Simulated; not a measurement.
The slab is C(100) 2x1 dimer surface, 2 rows of 3 dimers, 6 layers, bottom layer H-capped and fixed, every top atom capped by H; cell 10.1 x 7.5 Å; H removed to leave two bare dimers; about 4 Å thick over the host's atoms, 24 atoms held. Calculation: PBE-D3(BJ) (plane waves to 420 eV, PAW). k mesh 1 x 2 x 1. The slab states were run without spin polarisation. No zero-point or entropy terms are included. Each state was relaxed from one prepared geometry.

One H2 a cell is brought to C(100)-2x1:H with two bare dimers. Relaxed result near the molecule:

```
atom   x (Å)  y (Å)  z (Å)
-----  -----  -----  -----
H(14)  3.140  0.629  7.377
H(30)  3.140  3.143  7.377
C(48)  6.219  0.621  6.254
C(62)  6.219  3.152  6.253
H(a0)  4.720  1.796  9.383
H(a1)  5.210  1.769  8.810
```

Question: What is the adsorption energy against the free H2 and the slab before, and how much of it is dispersion?

Answer: -0.08 eV (negative: bound); the D3 term gives -0.06 eV of it. Its closest contacts to the rest of the cell: H(a1)...H(14) 2.76 Å, H(a0)...H(14) 2.81 Å, H(a1)...H(30) 2.87 Å.
